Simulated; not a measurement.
We consider SiF4 (I-43m, No. 217), described by PBE0 (plane waves, PAW).

Numerical settings: plane-wave cutoff 460 eV, 6×6×6 k mesh, Fermi–Dirac smearing 0.01 eV, scalar-relativistic PAW data made under PBE.

The cell has the measured lattice parameters. Conventional cell: a = 5.4586 Å, b = 5.4586 Å, c = 5.4586 Å, α = 90.00°, β = 90.00°, γ = 90.00°.

```
F4Si
1.0
   -2.72929     2.72929     2.72929
    2.72929    -2.72929     2.72929
    2.72929     2.72929    -2.72929
Si F
1 4
Direct
  0.00000   0.00000   0.00000
  0.67000   0.67000   0.67000
  0.00000   0.00000   0.33000
  0.00000   0.33000   0.00000
  0.33000   0.00000   0.00000
```

### Question
List the 17 lowest band energies at Γ above −25 eV (eV, relative to the valence band maximum), grouping those that round alike.

### Answer
At Γ: -23.04, -21.90 (×3), -4.82, -3.38 (×3), -1.18 (×2), -0.86 (×3), -0.57 (×3), 11.07.

Note: cell and atoms aren't relaxed at this level (largest force 0.05 eV/Å, pressure 0.2 GPa).

The program is a first-principles code.
